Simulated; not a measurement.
Step 5 of the relaxation of C interstitial started as a split pair with C in 6H silicon carbide, charge +1: positions (Å) and forces (eV/Å). Method: PBE, PAW (plane waves to 420 eV). Γ-point k-points, spin-polarised from a moment of 1 μB. The relaxation began from the geometry relaxed at the charge before, with small random moves. Other starts of this defect can end lower.

```
145
Lattice="9.2849 0.0000 0.0000 0.0000 10.7213 0.0000 0.0000 0.0000 15.1865" Properties=species:S:1:pos:R:3:forces:R:3 pbc="T T T"
Si    -0.0001     0.0118     7.5929   -0.0089    0.0071    0.0117
Si     0.0635    -0.0816    14.9315   -0.0955   -0.1484   -0.0140
Si    -0.0586     2.0310     2.6957    0.0790    0.0066    0.1362
Si     0.0057     1.7859    12.6267    0.0029   -0.0071   -0.0482
Si    -0.0017     3.6336     5.1224    0.0031   -0.0007    0.0210
Si     0.0038     3.5837    10.1226    0.0013    0.0063   -0.0037
Si     1.5509     0.9143     5.0709    0.0416   -0.0159   -0.0008
Si     1.5522     0.9021    10.1116    0.0058   -0.0061   -0.0040
Si     1.5486     2.6955     7.5986    0.0018    0.0008    0.0022
Si     1.5393     2.6590    15.1891    0.0458   -0.0466    0.0002
Si     1.5473     4.4814     2.5411   -0.0006    0.0130    0.0046
Si     1.5527     4.4632    12.6531    0.0081   -0.0077   -0.0027
C      0.0027     0.0108     9.4928   -0.0030    0.0020    0.0037
C     -0.0073     1.8518     4.5399   -0.0112    0.0241    0.0093
C      0.0047     1.7582    14.5389    0.0040    0.0153    0.0480
C     -0.0015     3.6050     6.9970    0.0036   -0.0072   -0.0086
C      0.0060     3.5768    12.0224    0.0010   -0.0047    0.0074
C      1.5476     0.9015     6.9611   -0.0028   -0.0066   -0.0209
C      1.5564     0.8921    12.0073   -0.0167    0.0160    0.0110
C      1.5222     2.6664     1.9235   -0.0422    0.0219    0.0165
C      1.5511     2.6926     9.4970    0.0001    0.0018    0.0094
C      1.5456     4.4797     4.4395    0.0055   -0.0046    0.0050
C      1.5474     4.4500    14.5588    0.0104    0.0248   -0.0007
Si     0.0009     5.3873     7.6123    0.0043    0.0033   -0.0072
Si     0.0039     5.3528    15.1836   -0.0038   -0.0116   -0.0196
Si     0.0052     7.1622     2.5334   -0.0121    0.0563    0.0359
Si     0.0062     7.1438    12.6441    0.0002    0.0035   -0.0070
Si    -0.0025     8.9395     5.0537   -0.0160    0.0065   -0.0450
Si     0.0039     8.9392    10.1096   -0.0081   -0.0069    0.0016
Si     1.5493     6.2671     5.0650   -0.0013    0.0172    0.0046
Si     1.5523     6.2628    10.1256    0.0033   -0.0078    0.0032
Si     1.5463     8.0517     7.5894   -0.0014    0.0045   -0.0026
Si     1.5714     8.0120    15.1534    0.0121    0.0363   -0.0516
Si     1.7819     9.7236     2.5319   -0.3707   -0.0436    0.0260
Si     1.5871     9.8050    12.5761    0.0299   -0.0199    0.0124
C     -0.0037     5.3703     1.9071    0.0000    0.0156   -0.0242
C      0.0039     5.3784     9.5083   -0.0041    0.0065   -0.0020
C      0.0015     7.1578     4.4271   -0.0103   -0.0155   -0.0043
C      0.0060     7.1422    14.5506    0.0030    0.0038    0.0493
C      0.0016     8.9484     6.9485   -0.0132   -0.0034   -0.0047
C      0.0088     8.9315    12.0060   -0.0013    0.0119    0.0017
C      1.5476     6.2658     6.9592   -0.0011   -0.0094    0.0064
C      1.5546     6.2538    12.0253   -0.0041    0.0032    0.0100
C      1.5908     7.9836     1.8834    0.0157   -0.0387    0.0377
C      1.5513     8.0504     9.4896    0.0006    0.0045   -0.0082
C      1.5497     9.8401     4.4035   -0.0722    0.0057   -0.0359
C      1.6240     9.7776    14.4445    0.0894    0.0019   -0.0808
Si     3.0959     0.0112     7.5932    0.0047    0.0020   -0.0139
Si     3.1245    -0.0171    15.1497   -0.0327   -0.0144   -0.0211
Si     3.0873     1.7842     2.5403    0.0396    0.0043   -0.0228
Si     3.0976     1.7848    12.6471    0.0135   -0.0102    0.0053
Si     3.0938     3.5827     5.0655    0.0084    0.0111    0.0023
Si     3.0983     3.5811    10.1251   -0.0063   -0.0061    0.0002
Si     4.6389     0.9009     5.0671   -0.0037   -0.0145   -0.0167
Si     4.6436     0.9016    10.1237    0.0052   -0.0032    0.0039
Si     4.6421     2.6918     7.5953    0.0017    0.0069   -0.0015
Si     4.6432     2.6714    15.1842   -0.0101   -0.0014   -0.0026
Si     4.6421     4.4568     2.5358   -0.0171    0.0249   -0.0071
Si     4.6490     4.4613    12.6493    0.0036    0.0011    0.0012
C      3.1581     0.0065     1.8798   -0.0954    0.0408   -0.0975
C      3.1002     0.0090     9.4916   -0.0052    0.0007    0.0081
C      3.0931     1.7909     4.4317   -0.0109   -0.0030   -0.0102
C      3.0944     1.7781    14.5561    0.0106    0.0376   -0.0023
C      3.0941     3.5816     6.9590    0.0049   -0.0070   -0.0025
C      3.0992     3.5744    12.0258    0.0005    0.0066    0.0042
C      4.6414     0.9028     6.9598   -0.0024   -0.0037   -0.0153
C      4.6464     0.8939    12.0249   -0.0002    0.0104   -0.0011
C      4.6252     2.6775     1.9041   -0.0039    0.0006   -0.0044
C      4.6449     2.6913     9.4984    0.0016    0.0033    0.0067
C      4.6408     4.4669     4.4313    0.0056   -0.0011    0.0076
C      4.6499     4.4558    14.5510    0.0075   -0.0036   -0.0046
Si     3.0937     5.3698     7.5950   -0.0041    0.0034    0.0004
Si     3.1023     5.3403    15.1783   -0.0108   -0.0099   -0.0092
Si     3.1242     7.1050     2.5335   -0.0261    0.0109   -0.0182
Si     3.1094     7.1364    12.6362    0.0064   -0.0045    0.0079
Si     3.0976     8.9360     5.0687    0.0006    0.0040    0.0190
Si     3.1076     8.9335    10.0990    0.0046   -0.0094    0.0069
Si     4.6399     6.2521     5.0688    0.0005    0.0100   -0.0139
Si     4.6480     6.2557    10.1196   -0.0039    0.0020    0.0036
Si     4.6374     8.0418     7.5946    0.0069    0.0034    0.0056
Si     4.6524     8.0233    15.1715   -0.0025    0.0154   -0.0080
Si     4.6326     9.8191     2.5314   -0.0552   -0.0851    0.0595
Si     4.6543     9.8175    12.6291   -0.0166   -0.0092    0.0098
C      3.1001     5.3334     1.9010    0.0013   -0.0086    0.0057
C      3.0968     5.3697     9.4980    0.0024    0.0061    0.0014
C      3.0977     7.1473     4.4300    0.0093    0.0030    0.0060
C      3.1121     7.1236    14.5372    0.0223    0.0181    0.0157
C      3.0924     8.9422     6.9576    0.0036    0.0028   -0.0119
C      3.1238     8.9171    11.9828    0.0007    0.0135   -0.0071
C      4.6413     6.2570     6.9594    0.0036   -0.0041    0.0023
C      4.6535     6.2477    12.0178   -0.0015    0.0034    0.0033
C      4.6425     8.0312     1.8975    0.0032    0.0134    0.0272
C      4.6481     8.0417     9.4851    0.0012    0.0018    0.0051
C      4.6372     9.8291     4.4353   -0.0140   -0.0057   -0.0239
C      4.6618     9.8087    14.5285    0.0193    0.0193    0.0144
Si     6.1834     0.0119     7.6034    0.0053    0.0031    0.0009
Si     6.1912    -0.0099    15.1646   -0.0184   -0.0187   -0.0452
Si     6.1609     1.7968     2.5373   -0.0315   -0.0081   -0.0091
Si     6.1946     1.7842    12.6479   -0.0023   -0.0006   -0.0004
Si     6.1883     3.5860     5.0674   -0.0127    0.0079    0.0001
Si     6.1923     3.5805    10.1261    0.0029    0.0074    0.0031
Si     7.7193     0.9154     5.0972    0.0007   -0.0007    0.0031
Si     7.7391     0.9014    10.1173   -0.0040   -0.0095   -0.0017
Si     7.7358     2.6987     7.6061   -0.0121    0.0004    0.0174
Si     7.7409     2.6699    15.1803   -0.0062   -0.0434   -0.0395
Si     7.7198     4.5154     2.5411   -0.0226    0.0147   -0.0068
Si     7.7428     4.4654    12.6486   -0.0062   -0.0083    0.0011
C      6.0984     0.0127     1.8842    0.0131    0.0805   -0.0591
C      6.1891     0.0103     9.5005    0.0023    0.0054    0.0045
C      6.1858     1.7927     4.4321    0.0111   -0.0178   -0.0114
C      6.1947     1.7794    14.5561   -0.0031    0.0244    0.0104
C      6.1903     3.5826     6.9606   -0.0005   -0.0049    0.0048
C      6.1961     3.5737    12.0255   -0.0038   -0.0055    0.0049
C      7.7313     0.9068     6.9787   -0.0058   -0.0228   -0.0125
C      7.7403     0.8931    12.0153    0.0071    0.0138    0.0057
C      7.6935     2.7310     1.9051   -0.0453    0.0871    0.0193
C      7.7394     2.6934     9.5037    0.0044    0.0002   -0.0029
C      7.7346     4.4854     4.4404    0.0003   -0.0128   -0.0025
C      7.7465     4.4561    14.5507   -0.0030    0.0171   -0.0005
Si     6.1916     5.3712     7.5951   -0.0041    0.0057   -0.0024
Si     6.1951     5.3512    15.1791   -0.0022   -0.0037   -0.0007
Si     6.1722     7.1407     2.5404    0.0647    0.0077   -0.0305
Si     6.1973     7.1407    12.6439   -0.0065   -0.0144    0.0063
Si     6.1595     8.9254     5.1015    0.0142    0.0114    0.0111
Si     6.1916     8.9366    10.1085    0.0003   -0.0145    0.0020
Si     7.7356     6.2714     5.0689   -0.0095    0.0165   -0.0080
Si     7.7403     6.2633    10.1244    0.0038   -0.0070   -0.0009
Si     7.7378     8.0533     7.5912   -0.0021    0.0062    0.0063
Si     7.7444     8.0362    15.1790   -0.0227    0.0107   -0.0137
Si     7.4638     9.7779     2.6248    0.3791   -0.0099    0.1957
Si     7.7333     9.8167    12.6110   -0.0054   -0.0154   -0.0146
C      6.1764     5.3687     1.9039    0.0000   -0.0001   -0.0008
C      6.1958     5.3691     9.4968    0.0016    0.0013    0.0041
C      6.1828     7.1513     4.4392    0.0011   -0.0013   -0.0098
C      6.2019     7.1379    14.5466    0.0029    0.0162    0.0212
C      6.1798     8.9401     6.9792    0.0083    0.0022   -0.0229
C      6.1945     8.9251    12.0030    0.0100    0.0163    0.0019
C      7.7381     6.2681     6.9617    0.0036   -0.0108   -0.0030
C      7.7440     6.2546    12.0225    0.0034    0.0094    0.0127
C      7.7244     8.0567     1.9116    0.0447    0.0759   -0.0038
C      7.7421     8.0513     9.4898    0.0002    0.0067    0.0051
C      7.7017     9.8253     4.4893    0.0063   -0.0138   -0.0144
C      7.7329     9.8113    14.5147   -0.0215    0.0072    0.0160
C      0.3685    -0.3308     1.5466    0.2676   -0.0006    0.0750
C     -0.4883     0.2961     2.3127   -0.1505   -0.1941   -0.1115
```

The cell's energy here lies 0.016 eV above the relaxed end, reached after 9 steps.
